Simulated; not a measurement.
## Stackings of PtTe2 on PtTe2

Shifts are of the upper layer in fractions of its own cell; each row is held in its registry by symmetry or ends near it. The vacuum step is the top level less the bottom one. Sheets (PtTe2 octahedral (1T)).

Methods: PBE+D3(BJ) (plane waves to 420 eV, PAW); PBE (plane waves to 420 eV, PAW); r2SCAN (plane waves to 500 eV, PAW). Geometries and values that name no level are of the first. Spin–orbit coupling is left out; with elements this heavy it can move edges by tenths of an eV. A dipole correction is on.

| registry and contact | space group | spacing (Å) | energy over the lowest (meV/Å²) | vacuum step (eV) |
|---|---|---|---|---|
| antiparallel, no shift; facing Te atop Te | P-6m2 | 3.90 | 27.9 | 0.00 |
| antiparallel, shifted by (1/3,2/3); facing atoms over hollows or bridges | P3m1 | 2.67 | 5.3 | -0.05 |
| parallel, no shift; facing atoms over hollows or bridges | P-3m1 | ___ | 0.0 | 0.00 |
| parallel, shifted by (1/3,2/3); facing atoms over hollows or bridges | P-3m1 | 2.90 | 12.6 | 0.00 |
| parallel, shifted by (2/3,1/3); facing Te atop Te | P-3m1 | 3.79 | 26.3 | 0.00 |

**Question.** What belongs in the gaps?

**Answer.** 
- parallel, no shift; facing atoms over hollows or bridges, spacing (Å): 2.45
